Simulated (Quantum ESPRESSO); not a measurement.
Quantum ESPRESSO run on the (110) slab of Ir (cut from a parent of space group no. 225; 12 atoms in the cell): self-consistent single point

Method: revPBE, PSlibrary PAW (PBE) pseudopotentials (plane waves; Quantum ESPRESSO).

Input as run:

```fortran
&CONTROL
   calculation = 'scf'
   prefix = 'ir'
   outdir = './work'
   pseudo_dir = './'
   tprnfor = .true.
   tefield = .true.
   dipfield = .true.
/
&SYSTEM
   ibrav = 0
   nat = 12
   ntyp = 1
   ecutwfc = 35
   ecutrho = 350
   occupations = 'smearing'
   smearing = 'fd'
   degauss = 0.0073499
   input_dft = 'revpbe'
   edir = 3
   emaxpos = 0.970
   eopreg = 0.05
   eamp = 0.0
/
&ELECTRONS
   conv_thr = 1.0d-9
   mixing_beta = 0.2
   mixing_mode = 'local-TF'
/
ATOMIC_SPECIES
Ir   192.2170  Ir.pbe-n-kjpaw_psl.1.0.0.UPF
ATOMIC_POSITIONS {crystal}
Ir    0.000000000    0.458333333    0.410408000
Ir    0.500000000    0.208333333    0.350679000
Ir    0.500000000    0.708333333    0.350679000
Ir    0.000000000    0.958333333    0.410408000
Ir    0.000000000    0.958333333    0.529862000
Ir    0.500000000    0.708333333    0.470133000
Ir    0.500000000    0.208333333    0.470133000
Ir    0.000000000    0.458333333    0.529862000
Ir    0.000000000    0.458333333    0.649321000
Ir    0.500000000    0.208333333    0.589592000
Ir    0.500000000    0.708333333    0.589592000
Ir    0.000000000    0.958333333    0.649321000
K_POINTS {automatic}
6 4 1  0 0 0
CELL_PARAMETERS {angstrom}
   3.901719000     0.000000000     0.000000000
   0.000000000     5.517863000     0.000000000
   0.000000000     0.000000000    22.812900000
```

Output (repeated stretches shortened):

```
     Presently no symmetry can be used with electric field

     file Ir.pbe-n-kjpaw_psl.1.0.0.UPF: wavefunction(s)  6P 5D renormalized

     Found identity + (  0.0000  0.5000  0.0000) symmetry
     This is a supercell, fractional translations are disabled
     G-vector sticks info
     --------------------
     sticks:   dense  smooth     PW     G-vecs:    dense   smooth      PW
     Sum        2129     845    259               366221    92515   14963

     bravais-lattice index     =            0
     lattice parameter (alat)  =       7.3732  a.u.
     unit-cell volume          =    3314.3930 (a.u.)^3
     number of atoms/cell      =           12
     number of atomic types    =            1
     number of electrons       =       108.00
     number of Kohn-Sham states=           65
     kinetic-energy cutoff     =      35.0000  Ry
     charge density cutoff     =     350.0000  Ry
     scf convergence threshold =      1.0E-09
     mixing beta               =       0.2000
     number of iterations used =            8  local-TF  mixing
     Exchange-correlation= REVPBE
                           (   1   4   4   4   0   0   0)

     crystal axes: (cart. coord. in units of alat)
               a(1) = (   1.000000   0.000000   0.000000 )
               a(2) = (   0.000000   1.414213   0.000000 )
               a(3) = (   0.000000   0.000000   5.846884 )

     reciprocal axes: (cart. coord. in units 2 pi/alat)
               b(1) = (  1.000000  0.000000  0.000000 )
               b(2) = (  0.000000  0.707107  0.000000 )
               b(3) = (  0.000000  0.000000  0.171031 )

     ./Ir.pbe-n-kjpaw_psl.1.0.0.UPF
     Pseudo is Projector augmented-wave + core cor, Zval =  9.0
     Shape of augmentation charge: PSQ
     Using radial grid of 1277 points,  6 beta functions with:
     Q(r) pseudized with 0 coefficients

     atomic species   valence    mass     pseudopotential
   [... lines left out ...]
         9        Ir     tau(   9) = (   0.0000000   0.6481811   3.7965048  )
        10        Ir     tau(  10) = (   0.5000000   0.2946278   3.4472763  )
        11        Ir     tau(  11) = (   0.5000000   1.0017344   3.4472763  )
        12        Ir     tau(  12) = (   0.0000000   1.3552878   3.7965048  )

     number of k points=    14  Fermi-Dirac smearing, width (Ry)=  0.0073
                       cart. coord. in units 2pi/alat
        k(    1) = (   0.0000000   0.0000000   0.0000000), wk =   0.0833333
        k(    2) = (   0.0000000   0.1767767   0.0000000), wk =   0.1666667
        k(    3) = (   0.0000000  -0.3535534   0.0000000), wk =   0.0833333
   [... 11 lines left out ...]

     Dense  grid:   366221 G-vectors     FFT dimensions: (  45,  64, 270)

     Smooth grid:    92515 G-vectors     FFT dimensions: (  27,  40, 180)

     Initial potential from superposition of free atoms

     starting charge     107.9982, renormalised to     108.0000

     negative rho (up, down):  8.334E-04 0.000E+00

     Adding external electric field

     Computed dipole along edir(3) :
        Dipole               -0.0000 Ry au,         -0.0000 Debye
        Dipole field         -0.0000 Ry au,

        Potential amp.        0.0000 Ry
        Total length         40.9546 bohr
     Self-consistent Calculation

     iteration #  1     ecut=    35.00 Ry     beta= 0.20
     Davidson diagonalization with overlap
     ethr =  1.00E-02,  avg # of iterations =  1.5

     Threshold (ethr) on eigenvalues was too large:
     Diagonalizing with lowered threshold

     Davidson diagonalization with overlap
     ethr =  2.56E-04,  avg # of iterations =  4.8

     negative rho (up, down):  1.161E-04 0.000E+00

     Adding external electric field

     Computed dipole along edir(3) :
        Dipole                0.0016 Ry au,          0.0041 Debye
        Dipole field          0.0000 Ry au,

        Potential amp.       -0.0005 Ry
        Total length         40.9546 bohr

     total energy              =   -8666.53952045 Ry
     estimated scf accuracy    <       0.39820852 Ry

     iteration #  2     ecut=    35.00 Ry     beta= 0.20
     Davidson diagonalization with overlap
     ethr =  3.69E-04,  avg # of iterations =  1.0

     negative rho (up, down):  7.125E-05 0.000E+00

     Adding external electric field

   [... lines left out ...]

     iteration # 35     ecut=    35.00 Ry     beta= 0.20
     Davidson diagonalization with overlap
     ethr =  2.13E-12,  avg # of iterations =  7.1

     negative rho (up, down):  7.594E-04 0.000E+00

     Adding external electric field

     Computed dipole along edir(3) :
        Dipole                0.0000 Ry au,          0.0000 Debye
        Dipole field          0.0000 Ry au,

        Potential amp.       -0.0000 Ry
        Total length         40.9546 bohr

     total energy              =   -8666.48809985 Ry
     estimated scf accuracy    <          1.5E-09 Ry

     iteration # 36     ecut=    35.00 Ry     beta= 0.20
     Davidson diagonalization with overlap
     ethr =  1.41E-12,  avg # of iterations =  4.3

     negative rho (up, down):  7.539E-04 0.000E+00

     Adding external electric field

     Computed dipole along edir(3) :
        Dipole                0.0001 Ry au,          0.0001 Debye
        Dipole field          0.0000 Ry au,

        Potential amp.       -0.0000 Ry
        Total length         40.9546 bohr
     End of self-consistent calculation

          k = 0.0000 0.0000 0.0000 ( 11471 PWs)   bands (ev):

    -6.5429  -4.7735  -3.5584  -3.5583  -3.5228  -3.0294  -3.0294  -2.9199
    -2.8721  -2.5566  -2.4985  -2.4983  -1.9842  -1.9841  -1.7414  -1.4366
    -1.4365  -1.2192  -0.9231  -0.9229  -0.4920  -0.4920  -0.4390  -0.3312
    -0.3312  -0.1070   0.0447   0.0769   0.3430   0.3659   0.6991   0.9356
     1.0488   1.0489   1.4472   1.4617   1.5953   1.5953   1.6802   2.1001
     2.2588   2.3400   2.4806   2.5122   2.7130   2.7131   3.0308   3.0308
     3.1841   3.3076   3.3395   3.7359   3.7360   3.7850   3.8187   3.8188
     4.0644   4.0980   4.0981   4.2740   4.5889   4.5890   4.6187   4.7734
     6.0040

          k = 0.0000 0.1768 0.0000 ( 11572 PWs)   bands (ev):

    -6.1225  -4.4096  -3.6895  -3.4919  -3.1776  -3.1647  -2.8142  -2.7868
    -2.6687  -2.6234  -2.3264  -2.1820  -1.8472  -1.6296  -1.5337  -1.3884
    -1.3666  -1.3222  -1.1691  -1.0206  -0.8965  -0.8382  -0.4508  -0.3041
    -0.2492  -0.1852  -0.0252   0.2235   0.4507   0.4806   0.5939   0.8785
     0.8918   1.0472   1.4990   1.5100   1.5214   1.7214   1.7796   1.9851
     2.0662   2.3039   2.3065   2.4616   2.4967   2.5844   2.6674   2.7951
     2.8948   3.2452   3.2679   3.3646   3.3843   3.4053   3.5594   3.6267
     3.7665   3.8373   3.9307   4.0763   4.1526   4.1700   4.2962   4.4616
     4.6831

   [... 12 blocks of this kind left out ...]

     the Fermi energy is     3.4598 ev

!    total energy              =   -8666.48809988 Ry
     estimated scf accuracy    <          1.0E-09 Ry
     smearing contrib. (-TS)   =      -0.03762551 Ry
     internal energy E=F+TS    =   -8666.45047437 Ry

     The total energy is F=E-TS. E is the sum of the following terms:
     one-electron contribution =   -5397.77800470 Ry
     hartree contribution      =    2783.79954131 Ry
     xc contribution           =    -282.13648538 Ry
     ewald contribution        =    2267.68075515 Ry
     electric field correction =       0.00000000 Ry
     one-center paw contrib.   =   -8038.01628075 Ry

     convergence has been achieved in  36 iterations

     negative rho (up, down):  7.539E-04 0.000E+00

     Forces acting on atoms (cartesian axes, Ry/au):

     atom    1 type  1   force =     0.00000006   -0.00000104   -0.03191033
     atom    2 type  1   force =     0.00000044    0.00000113    0.05947714
     atom    3 type  1   force =    -0.00000008    0.00000153    0.05947693
     atom    4 type  1   force =     0.00000003   -0.00000074   -0.03191040
     atom    5 type  1   force =    -0.00000028   -0.00000060    0.02069905
     atom    6 type  1   force =     0.00000002    0.00000066   -0.02065429
     atom    7 type  1   force =    -0.00000005    0.00000076   -0.02065429
     atom    8 type  1   force =     0.00000007   -0.00000108    0.02069953
     atom    9 type  1   force =    -0.00000007    0.00000077   -0.05950166
     atom   10 type  1   force =    -0.00000024   -0.00000132    0.03189002
     atom   11 type  1   force =    -0.00000014   -0.00000144    0.03188994
     atom   12 type  1   force =     0.00000025    0.00000138   -0.05950165

     Total force =     0.141197     Total SCF correction =     0.000125

   JOB DONE.
```

The run converged in 36 iterations.

The starting cell comes from a database of computed structures (which also holds hypothetical and non-ambient phases and stackings), without a prior relaxation at this level. The slab is cut from that crystal, and its faces are unrelaxed. Its lattice was rescaled in the plane by a random factor within 2.5 % of one. Spin polarisation is off. Forces in this geometry exceed 1 eV/Å.

Cost on one core of a shared machine: roughly 20 min.
